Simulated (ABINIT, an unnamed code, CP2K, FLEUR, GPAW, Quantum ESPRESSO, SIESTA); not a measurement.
RuAl (P1, 2 atoms in the cell) computed with different codes at matched settings

Self-consistent single point.

```
CELL_PARAMETERS angstrom
      2.99000     0.00000     0.00000
      0.00000     2.99000     0.00000
      0.00000     0.00000     2.99000
ATOMIC_POSITIONS crystal
  Al 0.49754 0.49206 0.49458
  Ru 0.00246 0.00794 0.00542
```

All programs got the same cell, k-point mesh and kind of occupations (in the unnamed code's words: kpoints.mp_grid.grid = 7 7 7; scf.occupations.method = gaussian; scf.occupations.width = 0.05 eV); potentials, basis and cutoffs are each program's usual ones.

```tsv
code	model	pressure (GPa)	largest force (eV/Å)	cutoff
CP2K	PBE, GPW, DZVP-MOLOPT-SR-GTH basis, GTH-PBE potentials (GTH_POTENTIALS)	2.90	0.469	grid 500 Ry
unnamed code	PBE, default PAW files	3.07	0.460	default
GPAW	PBE, GPAW PAW datasets PBE (gpaw-data 1.0.1)	3.83	0.471	600 eV
Quantum ESPRESSO	PBE, SSSP 1.1.2 efficiency (PBE) pseudopotentials	2.80	0.459	60 Ry
FLEUR	PBE, all-electron FLAPW (FLEUR), scalar-relativistic valence	–	0.477	Kmax 4.5 1/bohr
SIESTA	GGA PBE, numerical atomic orbitals DZP, PseudoDojo PBE standard norm-conserving potentials (rewritten from UPF to PSML)	3.95	0.523	grid 300 Ry
ABINIT	PBE, PAW (JTH v2.0 PBE PAW)	3.24	0.461	21 Ha
```

A dash marks a value that a program does not give, or that is left out as unsure.

The spread over the programs that give each value: pressure within 1.15 GPa; largest force within 0.064 eV/Å.

The starting cell has typed, rounded lattice constants, without a prior relaxation at this level. Its atoms were displaced at random from the sites of space group no. 221. On the unnamed code's run: Spin polarisation is off. In the base run, with a pressure of about 3 GPa the cell is away from its equilibrium volume at this level.

Q: Why do the programs differ, and what cannot be compared?

A: Differences of this kind can come from the potentials, where these differ, and from what each basis and cutoff leave unconverged. The valence holds different numbers of electrons (CP2K 19, the unnamed code 19, GPAW 19, Quantum ESPRESSO 19, FLEUR 17, SIESTA 19, ABINIT 19). The zero of total energies and Fermi levels follows the potentials and each program's conventions, so they are not compared here. CP2K and SIESTA use small atom-centred bases, whose incompleteness enters pressures, forces and empty levels differently from a plane-wave cutoff. FLEUR treats all electrons, but the usual bases taken here (sphere radii, linearisation, local orbitals, empty states) were not tested for convergence, so the values are no reference for the others. The unnamed code's pressure is given at a fixed set of plane waves, as the other plane-wave codes print theirs; with its correction for the finite basis it is 3.14 GPa.

Left out of this page: Elk (not drawn, or without a comparable value).

Keys are those of the unnamed code.
